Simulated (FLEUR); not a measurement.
Input and output of a self-consistent single point for AgGaS2 (I-42d, 8 atoms in the cell) (FLEUR).

Method: PBE, all-electron FLAPW (FLEUR), scalar-relativistic valence.

The change in words: lattice scaled by 0.98. Reference geometry:
```
CELL_PARAMETERS angstrom
     -2.94365     2.94365     5.26382
      2.94365    -2.94365     5.26382
      2.94365     2.94365    -5.26382
ATOMIC_POSITIONS crystal
  Ga 0.50000 0.50000 0.00000
  Ga 0.25000 0.75000 0.50000
  Ag 0.00000 0.00000 0.00000
  Ag 0.75000 0.25000 0.50000
  S  0.87500 0.83500 0.46000
  S  0.16500 0.62500 0.04000
  S  0.37500 0.41500 0.54000
  S  0.58500 0.12500 0.96000
```

Reference input (self-consistent single point, DFT, PBE, all-electron FLAPW (FLEUR), scalar-relativistic valence): Kmax = 4 1/bohr; GmaxXC = 16 1/bohr; xcFunctional = pbe; jspins = 1; l_soc = F; mode = hist; fermiSmearingEnergy = 0.00073499 Htr; mesh (inpgen div1-3) = 4 4 4; inpgen gamma flag = true; Gmax = 16 1/bohr; numbands = 0; maxIterBroyd = 15. This run's input differs from it in these lines:

```diff
@@ -3,6 +3,6 @@
 &input film=f /
--0.4386285824 0.4386285824 0.7843531943
-0.4386285824 -0.4386285824 0.7843531943
-0.4386285824 0.4386285824 -0.7843531943
-12.6820019264
+-0.4386285630 0.4386285630 0.7843532160
+0.4386285630 -0.4386285630 0.7843532160
+0.4386285630 0.4386285630 -0.7843532160
+12.4283622662
 1.0 1.0 1.0
@@ -49,5 +49,5 @@
          <bravaisMatrix>
-            <row-1>   -5.5626885269709012     5.5626885269709012     9.9471687210905930</row-1>
-            <row-2>    5.5626885269709012    -5.5626885269709012     9.9471687210905930</row-2>
-            <row-3>    5.5626885269709012     5.5626885269709012    -9.9471687210905930</row-3>
+            <row-1>   -5.4514346812667300     5.4514346812667300     9.7482259131070190</row-1>
+            <row-2>    5.4514346812667300    -5.4514346812667300     9.7482259131070190</row-2>
+            <row-3>    5.4514346812667300     5.4514346812667300    -9.7482259131070190</row-3>
          </bravaisMatrix>
```

Output (repeated stretches shortened):

```
 Iteration:     1   Distance:       9.23164390 me/bohr^3
 Iteration:     2   Distance:       8.30752854 me/bohr^3
 Iteration:     3   Distance:       4.81547240 me/bohr^3
 Iteration:     4   Distance:       2.74771105 me/bohr^3
 Iteration:     5   Distance:       1.87984680 me/bohr^3
   [... 11 lines left out ...]
 Iteration:    17   Distance:       0.00010730 me/bohr^3
 Iteration:    18   Distance:       0.00003927 me/bohr^3
 Iteration:    19   Distance:       0.00001345 me/bohr^3
 Iteration:    20   Distance:       0.00000589 me/bohr^3
 Reset of history
 Run finished successfully
 Stop message:
   Structural relaxation: new displacements generated

[file out, last iteration]
             iter=     21
[...]
          total density-effective poten   -2.6191719063E+04
          total charge density-energy d   -5.5307255037E+02
 Updated energy parameters for spin:           1
[...]
 fermi energy and band-weighting factors:

[...]
FERMIE:
          first approx. to ef    (T=0)  :   0.171924 htr   (energy of the highest occ. eigenvalue)
          number of occ. states  (T=0)  :        546
          first approx. to seigv (T=0)  : -28.853620 htr
          sum of weights of occ. states :  42.000000
          sum of semicore charge        :   0.000000 e
FERHIS:  Fermi-Energy by histogram:
          bandgap                     :   0.040825 htr
   [... lines left out ...]
          charge neutrality (T=0)     :   0.000000    (zero if the highest occ. eigenvalue is "entirely" occupied)
 Direct bandgap for spin            1 :    4.0825462606556534E-002  Htr
 ---->    free energy=                    -16119.7970510565 htr
   [... lines left out ...]
 TOTAL FORCE FOR ATOM TYPE=  1  X=  0.000   Y=  0.000   Z=  9.748
                       FX_TOT= 0.000000 FY_TOT= 0.000000 FZ_TOT= 0.000000
 TOTAL FORCE FOR ATOM TYPE=  2  X=  0.000   Y=  0.000   Z=  0.000
                       FX_TOT= 0.000000 FY_TOT= 0.000000 FZ_TOT= 0.000000
 TOTAL FORCE FOR ATOM TYPE=  3  X=  2.290   Y=  2.726   Z= -7.311
                       FX_TOT= 0.006177 FY_TOT= 0.000000 FZ_TOT= 0.000000
```

The run converged in 20 iterations. FLEUR gives forces in its relaxation mode, with a further iteration, so its stop message speaks of a relaxation. Against the reference run the free energy rises by 4.2 meV/atom, the largest force goes from 0.116 to 0.318 eV/Å and the gap on the mesh goes from 0.882 to 1.111 eV.

The starting cell has typed, rounded lattice constants, without a prior relaxation at this level. Its lattice was rescaled by a random factor within 2.5 % of one. For this run, on top of that: lattice scaled by 0.98. Values depend on the basis (sphere radii, cutoffs, local orbitals), which need not be converged.

Cost on one core of a shared machine: roughly 7 min.
